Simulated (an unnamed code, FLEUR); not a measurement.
# Code comparison for CrMo3 (R3m, 4 atoms in the cell)

Self-consistent single point.

```xyz
4
Lattice="1.4343 0.8281 8.0602 -1.4343 0.8281 8.0602 0.0000 -1.6562 8.0602" Properties=species:S:1:pos:R:3 pbc="T T T"
Cr     0.0000     0.0000    21.1931
Mo     0.0000     0.0000     3.1689
Mo     0.0000     0.0000    17.0899
Mo     0.0000     0.0000     6.9095
```

Shared settings, as the unnamed code writes them: kpoints.mp_grid.grid = 8 8 8; scf.occupations.method = fermi_dirac; scf.occupations.width = 0.1 eV. Potentials and cutoffs stand in the table.

| code | model | largest force (eV/Å) | cutoff |
|---|---|---|---|
| FLEUR | LDA (Perdew-Zunger), all-electron FLAPW (FLEUR), scalar-relativistic valence | 0.129 | Kmax 3.6 1/bohr |
| unnamed code | LDA (PW92), PAW files made with PBE | 0.133 | 420 eV |

Size of the force on each atom (eV/Å): Sizes of forces hide their directions.

```
code      Cr1    Mo2    Mo3    Mo4
------  -----  -----  -----  -----
FLEUR   0.091  0.129  0.007  0.032
unnamed  0.133  0.047  0.003  0.089
```

On the unnamed code's run: spin polarisation is off.

The largest forces are within 0.004 eV/Å of each other, but this is a coincidence and no sign of agreement: the largest force is on Mo2 in FLEUR and on Cr1 in the unnamed code, and on Mo4 the two codes' forces point in opposite directions.

FLEUR treats all electrons, but the usual bases taken here (sphere radii, linearisation, local orbitals, empty states) were not tested for convergence, so the values are no reference for the others.

The starting cell comes from a database of computed structures (which also holds hypothetical and non-ambient phases and stackings), without a prior relaxation at this level. Its lattice was rescaled by a random factor within 2.5 % of one.

Keys are those of the unnamed code.
